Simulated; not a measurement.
Consider InP in the zinc blende structure (space group F-43m, No. 216; a = 5.960 Å). Axes: x, y, z lie along the cube axes.

The change: the cell is stretched by 3.00 % along z with no lateral relaxation; the atoms relax in the strained cell.

Method: DFT with PBE, PAW potentials and a 420 eV plane-wave cutoff, no spin-orbit coupling.

Problem. Give the band edges at the high-symmetry points of the new zone, measured from its valence-band maximum.

Solution. 
| point | valence edge (eV) | conduction edge (eV) |
|---|---|---|
| Γ | 0.00 | 0.23 |
| X | -2.15 | 1.80 |
| P | -2.62 | 3.87 |
| N | -0.81 | 1.25 |
| M | -2.01 | 1.95 |
| S | -1.62 | 2.51 |
| S₀ | -1.62 | 2.51 |
| R | -2.61 | 4.02 |
| G | -2.61 | 4.02 |

The gap is 0.23 eV, direct at Γ.

Stability against distortions was not tested. A zero or small gap of InP under uniaxial strain ε_zz = +3.00 % can be the functional's error rather than a property of the material. Labels are those of the standard path for the cell's own space group.
